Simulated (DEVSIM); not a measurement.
System: TiN/AlN/SiO2/p-Si capacitor, at 400 K.

```
layer (left to right)  material  thickness (nm)  Na (cm⁻³)
---------------------  --------  --------------  ---------
1                           AlN            6.60          -
2                          SiO2            1.40          -
3                            Si            1800       1e17
```

Metal gate on the left, work function 4.7 eV. Fixed charge at the semiconductor interface -1.4e10 cm⁻² (in units of +e); no interface traps.

The device is made up for the run: typed textbook-type constants, with dimensions and the other settings drawn at random. Values at 300 K; Nc and Nv go as T^1.5, mobilities as T to minus their exponent, the gap by Varshni's rule with the affinity fixed.

```
parameter         AlN  SiO2        Si
----------------  ---  ----  --------
gap (eV)          6.1     9     1.124
affinity (eV)     1.9   0.9      4.05
permittivity      8.5   3.9      11.7
Nc (cm⁻³)           -     -   2.86e19
Nv (cm⁻³)           -     -    3.1e19
Varshni α (eV/K)    -     -  0.000473
Varshni β (K)       -     -       636
```

Model (solved in DEVSIM): 1D Poisson equation in equilibrium, Boltzmann statistics, complete ionisation; no quantum confinement or tunnelling. Metal contacts follow the ideal Schottky-Mott rule: no Fermi-level pinning, no interface dipoles.

Base results: threshold voltage (band bending 2φF) (V) 0.63; minimum of the low-frequency capacitance (μF/cm²) 0.112; flat-band voltage (V) -0.23.

**Question.** What follows from this one change: substrate doping 1e+17 → 2e+16 cm^-3?

**Answer.** threshold voltage (band bending 2φF) 0.63 → 0.47 V; minimum of the low-frequency capacitance 0.112 → 0.0618 μF/cm²; flat-band voltage -0.23 → -0.18 V.

**Question.** What follows from this one change: fixed charge -1.4e+10 → -1.019e+12 cm^-2?

**Answer.** threshold voltage (band bending 2φF) 0.63 → 0.84 V; minimum of the low-frequency capacitance little changed (0.112 μF/cm²); flat-band voltage -0.23 → -0.02 V.
